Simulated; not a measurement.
**(CdO)6/(NaF)6 rock salt (001) superlattice on CdO**

A (001) superlattice of 6 layers of CdO and 6 of NaF (both in the rock salt type), in-plane lattice that of CdO; the cell holds Cd6O6Na6F6.

Calculation: PBE (plane waves to 420 eV, PAW). Spin–orbit coupling is left out; PBE gaps are too small against experiment. Its k-point mesh 9×9×1, Fermi–Dirac width 0.01 eV.

The period comes out as 28.49 Å. The in-plane lattice vector is 3.371 Å. The strain of bulk NaF held on this lattice, in plane and along the normal comes out as +1.43 %, then -0.67 % and the PBE gap of the superlattice over the mesh and listed points off it is under 0.05 eV.

```xyz
24
Lattice="3.3711 0.0000 0.0000 0.0000 3.3711 0.0000 0.0000 0.0000 28.4909" Properties=species:S:1:pos:R:3 pbc="T T T"
Cd     0.0000     0.0000     0.0870
O      1.6856     1.6856     0.0484
Cd     1.6856     1.6856     2.4389
O      0.0000     0.0000     2.4497
Cd     0.0000     0.0000     4.8306
O      1.6856     1.6856     4.8269
Cd     1.6856     1.6856     7.2119
O      0.0000     0.0000     7.2157
Cd     0.0000     0.0000     9.6036
O      1.6856     1.6856     9.5928
Cd     1.6856     1.6856    11.9555
O      0.0000     0.0000    11.9942
Na     0.0000     0.0000    14.4030
F      1.6856     1.6856    14.4420
Na     1.6856     1.6856    16.7697
F      0.0000     0.0000    16.7615
Na     0.0000     0.0000    19.0986
F      1.6856     1.6856    19.1006
Na     1.6856     1.6856    21.4349
F      0.0000     0.0000    21.4329
Na     0.0000     0.0000    23.7638
F      1.6856     1.6856    23.7719
Na     1.6856     1.6856    26.1305
F      0.0000     0.0000    26.0914
```
